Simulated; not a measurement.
**Cubic perovskite KZnF3**

These are PBEsol (plane waves, PAW) values and carry that method's errors.

Settings: plane-wave cutoff 520 eV, 6×6×6 k mesh, scalar-relativistic PAW data made under PBE.

Cell: measured lattice: a = b = c = 4.055 Å, α = β = γ = 90.00°.

```yaml
elastic constant C11: 134 GPa
elastic constant C12: 51.4 GPa
elastic constant C44: 33.2 GPa
Voigt–Reuss–Hill bulk modulus: 79.0 GPa
polycrystal shear modulus (Hill average): 36.2 GPa
young_modulus: 94.3 GPa
poisson_ratio: 0.301
```

Measured, for comparison: elastic constant C11 134 ± 1 GPa, elastic constant C12 52.7 ± 0.5 GPa, elastic constant C44 38.1 GPa (temperature not stated, not corrected to a static lattice; as tabulated in Vaitheeswaran et al. (2016), arXiv:1609.00541). Computed (rounded) less measured: elastic constant C11 0.0 % (inside the measured uncertainty), elastic constant C12 -2 %, elastic constant C44 -13 %.

Note: the cell isn't this level's own, so it is under some stress, which shifts stiffness and frequencies.

Elastic constants are with the ions relaxed.

The result took about 29 core-seconds (a rough figure).

The program is a code for electronic structure.
